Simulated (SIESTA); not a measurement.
**Variants of one calculation on Mg14AlNi (P-6m2, 16 atoms in the cell)**

```cif
data_AlMg14Ni
_chemical_formula_sum 'Mg14 Al1 Ni1'
_space_group_name_H-M_alt 'P 1'
_space_group_IT_number 1
_cell_length_a 6.23421
_cell_length_b 6.23421
_cell_length_c 9.96115
_cell_angle_alpha 90.000
_cell_angle_beta 90.000
_cell_angle_gamma 120.000
loop_
_space_group_symop_operation_xyz
  'x, y, z'
loop_
_atom_site_label
_atom_site_type_symbol
_atom_site_fract_x
_atom_site_fract_y
_atom_site_fract_z
_atom_site_occupancy
Mg1 Mg 0.00056 0.50028 0.00000 1
Mg2 Mg 0.49972 0.99944 0.00000 1
Mg3 Mg 0.49972 0.50028 0.00000 1
Mg4 Mg 0.99498 0.49749 0.50000 1
Mg5 Mg 0.50251 0.00502 0.50000 1
Mg6 Mg 0.50251 0.49749 0.50000 1
Mg7 Mg 0.15989 0.84011 0.25913 1
Mg8 Mg 0.68022 0.84011 0.74087 1
Mg9 Mg 0.15989 0.31978 0.25913 1
Mg10 Mg 0.15989 0.84011 0.74087 1
Mg11 Mg 0.68022 0.84011 0.25913 1
Mg12 Mg 0.15989 0.31978 0.74087 1
Mg13 Mg 0.66667 0.33333 0.24800 1
Mg14 Mg 0.66667 0.33333 0.75200 1
Al1 Al 0.00000 0.00000 0.00000 1
Ni1 Ni 0.00000 0.00000 0.50000 1
```

Base run A: LDA PW92, numerical atomic orbitals DZP, PseudoDojo LDA standard norm-conserving potentials (rewritten from UPF to PSML) (SIESTA), self-consistent single point.

Its settings: XC.functional = LDA; XC.authors = PW92; potentials = PseudoDojo LDA standard; PAO.BasisSize = DZP; PAO.EnergyShift = 0.01 Ry; MeshCutoff = 350 Ry; kgrid.MonkhorstPack = 5 5 3; OccupationFunction = FD; ElectronicTemperature = 0.05 eV; MaxSCFIterations = 150; SCF.Mixer.Method = Pulay; SCF.Mixer.Weight = 0.1; SCF.Mixer.History = 6; SCF.DM.Tolerance = 1.0E-04.

The starting cell comes from a database of computed structures (which also holds hypothetical and non-ambient phases and stackings), without a prior relaxation at this level. Spin polarisation is off. Values carry the incompleteness of an atom-centred basis.

ΔF is the free energy per atom less that of run A. A dash stands where there is no value to compare (another energy zero or no entropy term, no result, no spin, no clean gap, or a mesh too coarse for one). Total energies depend on the potentials, the functional and any Hubbard or dispersion term, so they are compared only between runs that share all of them.

Runs:
- B: XC.functional: LDA → GGA; XC.authors: PW92 → BLYP; pseudopotentials: PseudoDojo LDA standard → PseudoDojo PBE standard [GGA BLYP]
- C: SCF.DM.Tolerance: 1.0E-04 → default; SCF.DM.Converge: default → false; SCF.H.Converge: default → false; SCF.FreeE.Converge: default → true; SCF.FreeE.Tolerance: default → 1.0E-12 eV
- D: kgrid.MonkhorstPack: 5 5 3 → 4 4 3
- E: parallel starting moments; Spin: default → polarized
- F: ElectronicTemperature: 0.05 eV → 0.025 eV
- G: MeshCutoff: 350 Ry → 315 Ry
- H: MaxSCFIterations: 150 → 300; SCF.Mixer.Method: Pulay → Broyden; SCF.Mix: default → Hamiltonian
- I: MaxSCFIterations: 150 → 300; SCF.Mixer.History: 6 → 5
- J: MaxSCFIterations: 150 → 300; SCF.Mixer.Weight: 0.1 → 0.02
- K: MeshCutoff: 350 Ry → 800 Ry

```tsv
run	ΔF (meV/atom)	pressure (GPa)	largest force (eV/Å)	k-points	ending
A	0.00	-0.39	0.231	38	converged
B	–	2.83	0.262	38	converged
C	–	–	–	38	not converged
D	-11.8	-0.52	0.210	28	converged
E	0.00	-0.39	0.231	38	converged
F	0.97	-0.39	0.233	38	converged
G	-0.01	-0.40	0.230	38	converged
H	0.00	-0.39	0.231	38	converged
I	0.00	-0.39	0.231	38	converged
J	0.00	-0.39	0.230	38	converged
K	0.00	-0.39	0.231	38	converged
```

Run D against A: The free energy drops by 11.8 meV/atom, the pressure goes from -0.39 to -0.52 GPa and the largest force goes from 0.231 to 0.210 eV/Å.

Run B against A: The pressure goes from -0.39 to 2.83 GPa and the largest force goes from 0.231 to 0.262 eV/Å.

Run J against A: The free energy stays essentially unchanged (within 1 meV/atom), the pressure stays at -0.39 GPa and the largest force moves little (0.231 to 0.230 eV/Å).
